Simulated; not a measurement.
The reference is TlBiS2 (space group R-3m, No. 166; a = 4.1572 Å, c = 22.3342 Å (hexagonal axes)).

Calculations: PBE (PAW, no spin-orbit coupling).

Before the change:

* **Band gap**: 0.50 eV
* **Electron mass**: 0.21 mₑ along c, 0.15 mₑ across (at Γ)

The change: the cell is scaled by 0.9700 in all directions, atoms relaxed at fixed cell.

### Question
How does this affect the energy relative to the base?

### Answer
The energy grows by 32 meV/atom.

### Question
How does this affect the band gap?

### Answer
The band gap shrinks by 0.31 eV to 0.19 eV.

### Question
Estimate the effect on the electron mass.

### Answer
The electron mass goes from 0.21 mₑ along c, 0.15 mₑ across (at Γ) to 0.077 mₑ along c, 0.15 mₑ across (at Γ).

With Bi and Tl present, leaving out spin-orbit coupling can change the band edges. The cells carry an imposed strain or load. Masses are band curvatures over ±0.01 Å⁻¹ around the edge. No phonon test of stability was made. A zero or small gap of TlBiS2 under isotropic strain −3.00 % can be the functional's error rather than a property of the material.
